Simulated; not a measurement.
# Zr, response to strain

The parent structure is Zr in the hcp (Mg type) structure (space group P6_3/mmc, No. 194; relaxed with 0.1 eV smearing).

```xyz
2
Lattice="3.2443 0.0000 0.0000 -1.6222 2.8097 0.0000 0.0000 0.0000 5.1580" Properties=species:S:1:pos:R:3 pbc="T T T"
Zr     1.6222     0.9366     3.8685
Zr     0.0000     1.8731     1.2895
```

Strains are applied to the cell and any free atomic positions relax.

Level of theory: r2SCAN, without spin-orbit coupling.

Candidates:
(a) isotropic strain −0.50 %
(b) isotropic strain −2.50 %
(c) isotropic strain −3.00 %

Notes on the quantities. energy relative to the base: free energy F.

**Question.** Order them by energy relative to the base, highest first.

**Answer.** (c) isotropic strain −3.00 % (+60 meV/atom), (b) isotropic strain −2.50 % (+42 meV/atom), (a) isotropic strain −0.50 % (+1.6 meV/atom)

Whether these cells are dynamically stable was not tested. All final runs are without spin polarisation.
